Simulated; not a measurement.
Base system: HgSe in the zinc blende structure (space group F-43m, No. 216; a = 6.183 Å). Axes: x, y, z lie along the cube axes.

The values are results of r2SCAN (PAW; 500 eV plane waves; without spin-orbit coupling), not measurements.

For the base:

The volume per atom comes out as 29.55 Å³.

Perturbation: biaxial strain −2.80 %, plane normal [001], relaxed out of plane (Cartesian); in-plane vectors clamped, the third vector and the atoms free.

Q: What does the calculation give for the volume per atom after the change?

A: The volume per atom shrinks by 0.467 Å³ (29.55 Å³ → 29.09 Å³).

Q: How does this affect the energy relative to the base?

A: The energy goes up by 5.4 meV/atom.

The mesh was chosen for an insulator and is coarse for the gapless case. Whether these cells are dynamically stable was not tested. All final runs are without spin polarisation.
